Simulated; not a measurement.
Band offset of AlAs/GaAs (111) on Ge by the potential line-up, from a (111) superlattice of 5 double layers of AlAs and 4 of GaAs (both in the zinc blende type), in-plane lattice that of Ge; the cell holds Al5As9Ga4. Offsets are the edge of GaAs less that of AlAs.

Methods: PBE (plane waves to 420 eV, PAW); HSE06 (plane waves to 420 eV, PAW). Geometries and values that name no level are of the first. No spin–orbit coupling; PBE gaps are too small against experiment. Its k-point mesh 9×9×1, Fermi–Dirac width 0.01 eV. HSE06 ran on meshes of its own (6×6×2); its edges and gaps are taken over the mesh and over extra points off it, mostly where PBE has its edges.

```
quantity (eV)                                         AlAs   GaAs
---------------------------------------------------  -----  -----
valence edge over the bulk's mean potential (HSE06)  0.602  1.180
conduction edge over the same (HSE06)                2.702  2.123
```

In the superlattice the mean electrostatic potential energy in GaAs lies -0.107 eV against that in AlAs (PBE).

Task: Work out the offsets and the type of alignment.

Result: Valence: 1.180 − (0.602) + (-0.107) = +0.47 eV. Conduction: 2.123 − (2.702) + (-0.107) = -0.69 eV. The junction is type I (straddling).
